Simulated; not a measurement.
O on the 1x1 (111) surface of ceria (cut with top plane O), one in a 2x2 cell, energies for each (51.7 Å²). Energies are against ½ O2(g), without zero-point or thermal terms; each row is named by its start.

Host crystal: ceria, with a band gap (PBE, scalar-relativistic without spin-orbit coupling).

Level of theory: PBE (plane waves to 420 eV, PAW).

Model: 37-atom slab, 7.8 Å thick at the start under the adsorbate (thin: gaps and levels are the slab's own), 3x3x1 mesh, Fermi-Dirac 0.01 eV, dipole correction, 16 atoms held, the rest relaxed; each run with such symmetry as its start has; spin-polarised, no spin-orbit, no U, no dispersion correction.

A negative adsorption energy means that the adsorbate is more stable on the surface than in its reference. Heights count from the host atoms within 0.3 Å of the top one.

| starting site | E_ads (eV) | height (Å) | nearest host atom (Å) | bonded to | change of the vacuum step (eV) | lateral drift (Å) | moment (μB) |
|---|---|---|---|---|---|---|---|
| top O (the adsorbate paired with a surface O atom) | 0.93 | 0.38 | O 1.44 | 3 Ce + O | -0.02 | 0.0 | 0.0 |
| top Ce | 2.33 | 1.55 | Ce 2.31 | Ce | 0.83 | 0.0 | 2.0 |
| over O at depth 1.6 Å | 2.52 | 0.98 | O 2.46 | 3 Ce | 0.61 | 0.0 | 2.0 |
| hollow beside O (the adsorbate paired with a surface O atom) | 0.34 | 0.86 | O 1.42 | 2 Ce + O | 0.40 | 0.0 | 0.0 |
| hollow beside Ce | 2.19 | 1.37 | Ce 2.34 | Ce | 0.71 | 0.1 | 2.0 |
| bridge Ce-O (span 2.2 Å) | 2.17 | 1.51 | O 2.08 | Ce | 0.77 | 0.3 | 2.0 |
